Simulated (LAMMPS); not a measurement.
Surface tension of liquid CoAl over temperature.

Method: classical MD, pair style meam, file MoCoNiVFeAlCr_2nn.meam, run in LAMMPS.

```csv
T (K),surface tension,excess energy
1900,0.90 ± 0.03 N/m,1.4 J/m²
2180,0.87 ± 0.03 N/m,1.4 J/m²
2560,0.75 ± 0.02 N/m,1.4 J/m²
```

The ± values are statistical; the model's systematic error is not in them.
